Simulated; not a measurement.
## Li2Se: stress against strain

Li2Se (antifluorite, Fm-3m, 17.508 Å³/atom at rest) under an equal strain ε in the (001) plane with the normal axis free, as in a coherent film. PBEsol in a plane-wave DFT program (PAW, default set), 420 eV, 10×10×10 Γ-centred mesh, Fermi-Dirac smearing 0.05 eV; ions are relaxed within the symmetry of each cell. Stress is positive for a compressed cell.

Here s stands for strain and y for stress xx.

| strain (%) | stress xx (GPa) |
|---|---|
| -3.00 | ? |
| -1.50 | 1.21 |
| -1.00 | 0.79 |
| -0.50 | 0.39 |
| 0.00 | 0.00 |
| 0.50 | -0.38 |
| 1.00 | -0.75 |
| 1.50 | -1.10 |

Fit y of the 7 rows that show it with a straight line. Means: s 0, y 0.023. About the means, the sum of products is -5.3900 and the sum of squares of s is 7.0000; the slope is their ratio. Least squares gives y = 0.023 - 0.7700·s. Residuals (row less fit): 0.032, -0.003, -0.018, -0.023, -0.018, -0.003, 0.032; standard error 0.025 (degrees of freedom: 5). The slope gives the biaxial elastic modulus of this plane = 77 ± 1.0 GPa.

Q: What does the fit predict for y at s = -3.00, and how far is the calculated value from it?

A: y = 0.023 - 0.7700 × (-3.0) = 2.333 GPa. The calculation gives 2.51 GPa, 0.177 GPa above the prediction (4.9 % of the range of y in the table). The row lies outside the fitted rows, so this is an extrapolation. From the scatter of the fitted rows alone, a prediction at this place has a standard error of 0.040 GPa, so the miss is 4.4 times that.

One order more, fitted to all 13 runs of the series, follows each within 0.01, so the miss is the next term of a smooth law. Rows are the converged runs of the series near zero and its far end; series whose fitted rows scatter by over a few per cent of the range, as at a crossing or softening among them, aren't shown in this form. Most that stay on the fit to the last digits aren't either.
